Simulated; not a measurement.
Nb under a change: 2 layers

Start from Nb in the bcc (W type) structure (space group Im-3m, No. 229; a = 3.310 Å). Axes: x, y, z lie along the cube axes.

One thing is altered: a free-standing slab of 2 layers (2 atoms, 1 a layer) is cut normal to [110], with 15 Å of vacuum and the in-plane cell held at bulk.

Method: PBE/PAW, without spin-orbit coupling, earlier PAW set. k-mesh 17×17×1 (Γ-centred); smearing 0.05 eV (Fermi–Dirac), for the changed cell.

The layer's space group (with vacuum) is Cmme (No. 67) and the shortest interatomic distance decreases by 0.177 Å, from 2.866 Å to 2.689 Å. The band gap is still zero and the excess energy per area of both faces (slab less bulk energy over the cell's area: twice a surface energy) comes out as 4.21 J/m² (uncertain by up to 0.04 J/m²). The thickness between the outermost nuclei amounts to 2.12 Å.

Slab and bulk use different k-meshes, which limits the precision of the excess energy. Whether these cells are dynamically stable was not tested. All final runs are without spin polarisation.
